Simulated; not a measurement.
**HfO2: energy against strain**

HfO2 (fluorite, Fm-3m, 11.038 Å³/atom at rest) under an equal strain ε in the (001) plane with the normal axis free, as in a coherent film. PBE in a plane-wave DFT program (PAW, default set), 420 eV, 11×11×11 Γ-centred mesh, Fermi-Dirac smearing 0.05 eV; ions are relaxed within the symmetry of each cell.

Here s stands for strain and y for E less E0.

```
strain (%)  E less E0 (meV/atom)
----------  --------------------
-1.50                       9.73
-1.00                       4.30
-0.50                       1.07
0.00                        0.00
0.50                        1.05
1.00                        4.09
1.50                        9.15
3.00                           ?
```

Fit y of the 7 rows that show it with a parabola. Least squares gives y = 0.006 - 0.1557·s + 4.1924·s². Residuals (row less fit): 0.058, -0.054, -0.062, -0.006, 0.074, 0.047, -0.055; standard error 0.072 (degrees of freedom: 4). Twice the quadratic coefficient over the volume, 2 × 4.1924 meV × 10⁴ × 0.1602 / 11.038 Å³, is twice the biaxial elastic modulus of this plane = 1217 ± 9 GPa.

### Question
Estimate the missing y (s = 3.00); what did the run itself give?

### Answer
y = 0.006 - 0.1557 × 3.0 + 4.1924 × 3.0² = 37.271 meV/atom. The calculation gives 35.62 meV/atom, 1.651 meV/atom below the prediction (4.6 % of the range of y in the table). The row lies outside the fitted rows, so this is an extrapolation. From the scatter of the fitted rows alone, a prediction at this place has a standard error of 0.276 meV/atom, so the miss is 6.0 times that.

One order more, fitted to all 13 runs of the series, follows each within 0.02, so the miss is the next term of a smooth law. The primitive cell can neither tilt nor turn polar against its symmetry, as such crystals can under strain. HfO2 is here the high-temperature cubic form, which is unstable at 0 K; the monoclinic form is the stable one. Rows are the converged runs of the series near zero and its far end; series whose fitted rows scatter by over a few per cent of the range, as at a crossing or softening among them, aren't shown in this form. Most that stay on the fit to the last digits aren't either.
